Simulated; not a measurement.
## Ge, response to strain and stress

The parent structure is Ge in the diamond structure (space group Fd-3m, No. 227).

```xyz
2
Lattice="0.0000 2.8500 2.8500 2.8500 0.0000 2.8500 2.8500 2.8500 0.0000" Properties=species:S:1:pos:R:3 pbc="T T T"
Ge     2.8500     2.8500     2.8500
Ge     4.2750     4.2750     4.2750
```

Cartesian axes are those of the cell as printed.

Atoms relax in every strained cell; under biaxial strain the out-of-plane vector relaxes, under stress the whole cell.

Calculations: PBE-D3(BJ) (PAW; 420 eV plane waves; no SOC).

Notes on the quantities. energy relative to the base: free energy F.

```csv
case,energy relative to the base,pressure,space group
base,0 meV/atom,0.0 GPa,Fd-3m (No. 227)
"biaxial strain +2.41 %, plane normal [110]",+11 meV/atom,-2.1 GPa,Imma (No. 74)
isotropic strain −0.89 %,+3.3 meV/atom,1.8 GPa,Fd-3m (No. 227)
tensor shear ε_yz = −1.12 %,+2.0 meV/atom,0.0 GPa,Imma (No. 74)
tensor shear ε_yz = −2.55 %,+10 meV/atom,0.1 GPa,Imma (No. 74)
5 GPa uniaxial compression along x,[?],–,[?]
```

**Question.** Complete the table.

**Answer.** 
- 5 GPa uniaxial compression along x, energy relative to the base: +25 meV/atom
- 5 GPa uniaxial compression along x, space group: I4_1/amd (No. 141)

A biaxial case was relaxed in a doubled cell and then solved in the primitive one. Ge is a semiconductor, but PBE closes its gap or leaves it far too small in these cells. The k-mesh is 10×10×10, Γ-centred. Only the symmetry that the load breaks is released, and stability is untested. The base started in C2/m and relaxed to Fd-3m at this level.
